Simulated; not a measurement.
Results of PBEsol (PAW) for MnGe (model structure, from the WC type, P-6m2, No. 187).

Numerical settings: plane-wave cutoff 500 eV, 18×18×12 k mesh (along the axes of the cell as run), Fermi–Dirac smearing 0.05 eV, spin-polarised with parallel moments, scalar-relativistic PAW data made under PBE.

Cell (relaxed at this level):

Space group P-6m2 (No. 187); a = b = 2.863 Å, c = 3.564 Å, α = β = 90.00°, γ = 120.00°

```json
[
 {"atom": "Mn", "site": "1a", "symmetry": "-6m2", "x": "0.0000", "y": "0.0000", "z": "0.0000"},
 {"atom": "Ge", "site": "1f", "symmetry": "-6m2", "x": "0.6667", "y": "0.3333", "z": "0.5000"}
]
```

Question: Predict the magnetic moment (largest site, within a sphere).

Answer: 
* **magnetic moment (largest site, within a sphere)**: 0.86 μB

The run finds no gap.

Note: the magnetic order was assumed, not searched for or taken from measurement; the moments ended far under their starting size, a low-moment state that need not be the lowest; the cell keeps the symmetry of its start, so it can be a saddle point.

Moments are spin moments.

Static lattice: no zero-point or thermal effects.

It cost roughly 5 core-minutes of CPU time.

A model structure was made by putting elements into a prototype or built by hand; it is no filed structure, need not be a known phase, and can be a saddle point held by its symmetry.

The program is a first-principles code.
